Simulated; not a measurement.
Consider SiC in the zinc blende structure (space group F-43m, No. 216).

```
CELL_PARAMETERS angstrom
      0.00000     2.17843     2.17843
      2.17843     0.00000     2.17843
      2.17843     2.17843     0.00000
ATOMIC_POSITIONS crystal
  Si 0.00000 0.00000 0.00000
  C  0.25000 0.25000 0.25000
```

Cartesian axes are those of the cell as printed.

Method: DFT with PBEsol, PAW potentials and a 420 eV plane-wave cutoff, no SOC.

Base values:

* **Valence-band top at Γ**: 0.00, 0.00, 0.00 eV
* **Smallest direct gap**: 4.45 eV

Now apply this change: tensile biaxial strain of 1.00 % in the plane normal to [001], as in epitaxy on a mismatched substrate; the out-of-plane cell vector and the atoms relax.

Task: What does the calculation give for the valence-band top at Γ and smallest direct gap after the change?

Result: The valence-band top at Γ (three highest levels, from the VBM) becomes 0.00, -0.11, -0.11 eV (base: 0.00, 0.00, 0.00 eV); the smallest direct gap falls by 0.036 eV, from 4.45 eV to 4.42 eV.

No phonon test of stability was made.
